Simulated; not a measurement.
**Several settings converged on a (100) slab of MgSe (cut from a parent of space group no. 225; 8 atoms in the cell)**

```
CELL_PARAMETERS angstrom
      3.88011     0.00000     0.00000
     -3.88011     3.88011     0.00000
      0.00000     0.00000    22.23090
ATOMIC_POSITIONS crystal
  Mg 0.00000 0.00000 0.43829
  Mg 0.00000 0.50000 0.31488
  Mg 0.00000 0.00000 0.68512
  Mg 0.00000 0.50000 0.56171
  Se 0.00000 0.00000 0.31488
  Se 0.00000 0.50000 0.43829
  Se 0.00000 0.00000 0.56171
  Se 0.00000 0.50000 0.68512
```

Base method: PBE (plane waves, PAW).

Base settings: basis.ecutwfc = 420 eV; kpoints.mp_grid.grid = 7 7 1; hamiltonian.xc = pbe; hamiltonian.pseudopotentials = {kind: paw} (the program's default PAW files); scf.occupations.method = fermi_dirac; scf.occupations.width = 0.02 eV.

The count of work is k-points × plane waves × bands × iterations; it is no time. 

**The k-point mesh**

Only quantities that move along the ladder and can be compared are tabulated.

| kpoints.mp_grid.grid | free energy less the last step's (meV/atom) | largest difference of a force vector from the last step's (eV/Å) | gap on the mesh (eV) | count of work / last |
|---|---|---|---|---|
| 2 2 1 | 269.90 | 0.470 | 1.746 | 0.044 |
| 3 3 1 | 53.39 | 0.082 | 2.011 | 0.038 |
| 4 4 1 | 13.00 | 0.029 | 1.835 | 0.077 |
| 5 5 1 | 3.72 | 0.008 | 2.028 | 0.077 |
| 6 6 1 | 1.14 | 0.003 | 1.838 | 0.13 |
| 7 7 1 | 0.39 | 0.001 | 1.996 | 0.13 |
| 8 8 1 | 0.14 | 0.000 | 1.840 | 0.19 |
| 9 9 1 | 0.05 | 0.000 | 1.933 | 0.19 |
| 10 10 1 | 0.02 | 0.000 | 1.842 | 0.27 |
| 12 12 1 | 0.00 | 0.000 | 1.840 | 0.36 |
| 14 14 1 | 0.00 | 0.000 | 1.840 | 0.46 |
| 16 16 1 | 0.00 | 0.000 | 1.841 | 0.58 |
| 19 19 1 | 0.00 | 0.000 | 1.859 | 0.71 |
| 22 22 1 | 0.00 | 0.000 | 1.840 | 1.0 |

Coarsest kpoints.mp_grid.grid that holds the free energy within 5 meV/atom of the last step, with all finer ones: 5 5 1, at 0.077 of the last step's count of work; the step before is off by 13 meV/atom.

Coarsest kpoints.mp_grid.grid that holds the forces within 0.01 eV/Å of the last step, with all finer ones: 5 5 1, at 0.077 of the last step's count of work; the step before is off by 0.029 eV/Å.

The gap on the mesh jumps up and down from mesh to mesh; it is no smooth measure of convergence.

**The depth of the slab**

On the (100) slab of MgSe (cut from a parent of space group no. 225; 4 atoms in the cell), and deeper slabs.

The mesh stays at 7 7 1, which misses the zone corner, where the 8-atom slab has its conduction-band minimum. For that slab it gives a gap of 1.996 eV, against 1.840 eV on the finest mesh. This miss is about as large as the changes with depth below, so the ladder shows how the gap moves on this mesh only, and its end is no converged gap.

Only quantities that move along the ladder and can be compared are tabulated.

```csv
atoms,gap on the mesh (eV),count of work / last
4,2.072,0.089
8,1.996,0.23
12,1.899,0.43
16,1.870,0.69
20,1.858,1.0
```

Smallest size that holds the gap on the mesh within 0.05 eV of the last step, with all finer ones: 12, at 0.43 of the last step's count of work; the step before is off by 0.14 eV.

On the base run: the starting cell has typed, rounded lattice constants, without a prior relaxation at this level. The slab is cut from that crystal, and its faces are unrelaxed. Its lattice was rescaled by up to half a per cent. Spin polarisation is off, though cut faces can carry moments; a gap of a slab can lie between surface states. Another mesh or the band path of this cell gives a smaller gap, so this value is not converged in the mesh.

Keys are those of the program.
